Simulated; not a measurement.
wurtzite ZnO, (0001) cell, strained to GaN +2.0% (held in plane at the lattice of GaN strained by +2 %): strain +0.09 and +0.09 % in plane, -0.09 % along the normal after relaxing.

```xyz
4
Lattice="3.2825 0.0000 0.0000 -1.6413 2.8427 0.0000 0.0000 0.0000 5.2893" Properties=species:S:1:pos:R:3 pbc="T T T"
Zn     0.0000     1.8952    -0.0093
O      0.0000     1.8952     1.9980
Zn     1.6413     0.9476     2.6354
O      1.6413     0.9476     4.6427
```

Methods: PBE (plane waves to 420 eV, PAW); r2SCAN (plane waves to 500 eV, PAW); PBE with spin-orbit coupling (plane waves to 420 eV, PAW); HSE06 (plane waves to 420 eV, PAW); HSE06 with spin-orbit coupling (plane waves to 420 eV, PAW). Geometries and values that name no level are of the first. Values not marked SOC have no spin–orbit coupling; PBE gaps are too small against experiment. Its k-point mesh 12×12×6, Fermi–Dirac width 0.01 eV. HSE06 ran on meshes of its own (9×9×4, 6×6×3); its edges and gaps are taken over the mesh and over extra points off it, mostly where PBE has its edges.

All levels ran on one geometry.

```
level         mesh  gap (eV)  valence edge over the mean potential (eV)  conduction edge (eV)
---------  -------  --------  -----------------------------------------  --------------------
PBE        12×12×6      0.74                                       3.06                  3.80
r2SCAN     12×12×6      1.17                                       2.69                  3.86
HSE06        9×9×4         ?                                          ?                     ?
PBE+SOC    12×12×6      0.73                                       3.08                  3.80
HSE06+SOC    6×6×3         ?                                          ?                     ?
```

Question: Fill in the missing entries.

Answer: 
- HSE06, gap (eV): 2.42
- HSE06, valence edge over the mean potential (eV): 1.80
- HSE06, conduction edge (eV): 4.23
- HSE06+SOC, gap (eV): 2.42
- HSE06+SOC, valence edge over the mean potential (eV): 1.81
- HSE06+SOC, conduction edge (eV): 4.23
